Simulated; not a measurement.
```yaml
crystal:
  lattice:
    - [-1.76886, 1.76886, 5.18613]
    - [1.76886, -1.76886, 5.18613]
    - [1.76886, 1.76886, -5.18613]
  atoms:
    - { symbol: Y, position: [0.50000, 0.50000, 0.00000] }
    - { symbol: Co, position: [0.75000, 0.25000, 0.50000], spin: 3.0 }
    - { symbol: Co, position: [0.25000, 0.75000, 0.50000], spin: 3.0 }
    - { symbol: B, position: [0.14547, 0.14547, 0.00000] }
    - { symbol: B, position: [0.85453, 0.85453, 0.00000] }
    - { symbol: C, position: [0.00000, 0.00000, 0.00000] }
```
(The spins are starting values, not results.)

Method of the run: LDA (PW92), PAW files made with PBE (plane waves; the unnamed code).

The set-up and first iterations of an unnamed-code log for YCo₂B₂C (I4/mmm, 6 atoms in the cell):

```
WARN dft: RAYON_NUM_THREADS=1 ignored (pool sized by the plan → 1); use --threads N
basis.fft_grid_basis auto: the FFT boxes are laid along the combinations [[1, 0, 1], [0, 1, 1], [0, 0, 1]] of the cell's own vectors, 3.538, 3.538 and 5.758 Å …
Pseudopotentials: kind: paw
Pseudopotential: Y, paw, valence charge 11
Pseudopotential: Co, paw, valence charge 17
Pseudopotential: B, paw, valence charge 3
Pseudopotential: C, paw, valence charge 4
Crystal: 6 atoms, lattice volume = 64.907 Å³
Basis set: ecut = 420 eV, 1289 PW (Γ), FFT grids on a1+a3, a2+a3, a3
Bands: 37, of which v1, the nominal top of the filled ones, is band 28 counted from 1 (27 counted from 0)
Symmetry: 16 space group operations
Space group: I4/mmm (ITA 139), of the structure as read, at distance tolerance 4.0e-5 Å
Magnetic group: BNS 139.531 (UNI 1191), of the structure as read, at distance tolerance 4.0e-5 Å
k-points: 40 of 343
PAW frozen core: Y, regenerated for the run's functional, and the local potential with it
PAW frozen core: Co, regenerated for the run's functional, and the local potential with it
PAW frozen core: B, regenerated for the run's functional, and the local potential with it
PAW frozen core: C, regenerated for the run's functional, and the local potential with it
Initial density: superposition of atomic densities (chi_scale 0.1, normalization cell, long waves kept (reshape's long-wave potential 0.01 eV rms))
Starting moments: Σ|m| = 6 μB on 2 of 6 sites
Initial wavefunctions: pseudopotential atomic-orbital guess
Eigensolver: davidson
Functional: x = slater, c = lda
SCF iter   1: F=—  HF=-14421.956991 eV  |F-HF|=—  |Δ(HF+E_count)|=         —  Δρ=2.48e-1 (↑2.48e-1 ↓8.92e-2)  dr2=2.33e1  dr2_m=1.52e1  M=1.370 μB ∫|m|=2.036 μB  β_m=0.30  ethr=3.10e-3  ⟨swp⟩=5.5  Hψ=10444  notcnv=0  defer=1
Mixer restart at iter 1: flushing history
all-band conjugate gradients solve this SCF's bands
preconditioner: auto → Kerker (q_TF=auto, 2.654 Å⁻¹)
spin=Collinear: Kerker preconditioning applied to the charge; magnetization (m = ρ↑ − ρ↓) channel mixes plain (no charge-response kernel on spin).
SCF iter   2: F=—  HF=-14414.971899 eV  |F-HF|=—  |Δ(HF+E_count)|=    6.99e0  Δρ=1.35e-1 (↑1.14e-1 ↓1.35e-1)  dr2=1.95e0  dr2_m=8.86e0  M=1.206 μB ∫|m|=1.697 μB  β_m=0.45  ethr=3.10e-3  ⟨swp⟩=3.0  Hψ=6852  notcnv=0  defer=117
SCF iter   3: F=—  HF=-14415.993637 eV  |F-HF|=—  |Δ(HF+E_count)|=    1.02e0  Δρ=7.74e-2 (↑7.74e-2 ↓7.32e-2)  dr2=4.82e-1  dr2_m=3.29e0  M=0.916 μB ∫|m|=1.284 μB  β_m=0.69  ethr=3.10e-3  ⟨swp⟩=2.4  Hψ=5713  notcnv=0  defer=127
SCF iter   4: F=—  HF=-14417.068192 eV  |F-HF|=—  |Δ(HF+E_count)|=    1.07e0  Δρ=5.77e-2 (↑1.65e-2 ↓5.77e-2)  dr2=3.64e0  dr2_m=2.64e-1  M=0.189 μB ∫|m|=0.357 μB  β_m=0.77  ethr=8.76e-4  ⟨swp⟩=2.3  Hψ=5340  notcnv=0  defer=127
   [... lines left out ...]
```

Problem. Will this run converge, and how will it end?

Solution. The run converged, with 36 iterations in all over 2 SCF loops. Its thresholds were met; that alone does not show that basis and mesh suffice. It ends on: free energy E − TS (on the zero of these files) -14416.7379 eV; Fermi level (on the code's own zero) 13.70 eV; pressure -12.40 GPa; largest force (vector length) 0.120 eV/Å; size of the cell's spin moment 0.00 μB. The log goes on:

```
   [... 4 lines left out ...]
   [... lines left out ...]
SCF iter  13: F=—  HF=-14416.737920 eV  |F-HF|=—  |Δ(HF+E_count)|=  7.40e-10  Δρ=3.33e-6 (↑3.33e-6 ↓2.79e-6)  dr2=2.77e-8  dr2_m=5.67e-11  M=0.000 μB ∫|m|=0.000 μB  β_m=0.93  ethr=3.34e-10  ⟨swp⟩=1.8  Hψ=3186  notcnv=0  defer=146
SCF iter  14: F=—  HF=-14416.737920 eV  |F-HF|=—  |Δ(HF+E_count)|=  6.78e-10  Δρ=1.27e-6 (↑8.71e-7 ↓1.27e-6)  dr2=2.72e-9  dr2_m=2.48e-11  M=-0.000 μB ∫|m|=0.000 μB  β_m=0.81  ethr=5.04e-11  ⟨swp⟩=1.9  Hψ=3293  notcnv=0  defer=146
SCF iter  15: F=-14416.737920 eV  HF=-14416.737920 eV  |F-HF|=5.37e-10  |Δ(HF+E_count)|=  1.53e-10  Δρ=5.35e-7 (↑4.33e-7 ↓5.35e-7)  dr2=5.64e-10  dr2_m=1.87e-12  M=-0.000 μB ∫|m|=0.000 μB  ethr=4.94e-12  ⟨swp⟩=7.4  Hψ=9158  notcnv=0
SCF 1 converged in 15 iterations: F = -14416.737920 eV  dr2 = 5.64e-10
Crystal: 6 atoms, lattice volume = 64.907 Å³
Starting moments: Σ|m| = 7 μB on 3 of 6 sites
SCF iter   1: F=—  HF=-14417.042053 eV  |F-HF|=—  |Δ(HF+E_count)|=         —  Δρ=1.53e-1 (↑1.53e-1 ↓5.39e-2)  dr2=1.78e1  dr2_m=3.91e0  M=3.294 μB ∫|m|=3.899 μB  β_m=0.30  ethr=3.10e-3  ⟨swp⟩=5.4  Hψ=10423  notcnv=0
preconditioner: auto → Kerker (q_TF=auto, 2.654 Å⁻¹)
spin=Collinear: Kerker preconditioning applied to the charge; magnetization (m = ρ↑ − ρ↓) channel mixes plain (no charge-response kernel on spin).
SCF iter   2: F=—  HF=-14416.224977 eV  |F-HF|=—  |Δ(HF+E_count)|=   8.17e-1  Δρ=1.72e-1 (↑6.25e-2 ↓1.72e-1)  dr2=8.18e0  dr2_m=7.62e0  M=1.787 μB ∫|m|=2.446 μB  β_m=0.30  ethr=3.10e-3  ⟨swp⟩=3.0  Hψ=6645  notcnv=0  defer=119
   [... lines left out ...]
spin-set hold released at iteration 8 (site moments contracting)
iter 19 did not close the SCF: its close was put off for a magnetic moment that had not settled (scf_convergence_deferred on its scf_iter line)
iter 20 did not close the SCF: its close was put off for a magnetic moment that had not settled (scf_convergence_deferred on its scf_iter line)
WARN: the starting moments were not kept: the SCF closed with an absolute magnetisation of 9.7e-6 μB, where they sum to 6 μB in size (2 sites) …
Absolute magnetization: 0.0000 μB (∫|ρ↑−ρ↓|, with the PAW one-centre terms)
Free energy (F): -14416.737920 eV
Fermi energy:    13.698825 eV
   [... lines left out ...]
  atom   5  B      0.00000000     0.00000000    -0.11987245
  atom   6  C      0.00000000     0.00000000     0.00000000
--- Stress (GPa, compression-positive) ---
      -12.905232       0.000000      -0.000000
        0.000000     -12.905232       0.000000
       -0.000000      -0.000000     -11.377759
  P = ⅓ Tr σ = -12.3961 GPa (-123.961 kbar)
  The stress holds the Pulay correction. Without it, at fixed plane waves, as pw.x and ABINIT print it: P = -12.5432 GPa
```

For comparison: a first run (DFT, PBEsol, plane waves, PAW files made with PBE) was changed to give this one (hamiltonian.xc: pbesol → lda), and from it to this one the pressure goes from -7.10 to -12.40 GPa and the largest force goes from 0.170 to 0.120 eV/Å.

The starting cell comes from a database of computed structures (which also holds hypothetical and non-ambient phases and stackings), without a prior relaxation at this level. The starting moments vanished: the run ended non-magnetic, which need not be the lowest state. The program warned that a starting moment was not kept. With a pressure of about -12 GPa the cell is away from its equilibrium volume at this level. The unnamed code's pressure includes its estimate of the finite-basis (Pulay) stress.

The run was DFT, LDA (PW92), plane waves, PAW files made with PBE. Main settings of its input:

- basis.ecutwfc: 420 eV
- kpoints.mp_grid.grid: 7 7 7
- hamiltonian.xc: lda
- hamiltonian.pseudopotentials: {kind: paw} (the program's default PAW files)
- magnetization.spin_polarized: true
- scf.occupations.method: fermi_dirac
- scf.occupations.width: 0.1 eV

Keys are those of the unnamed code.
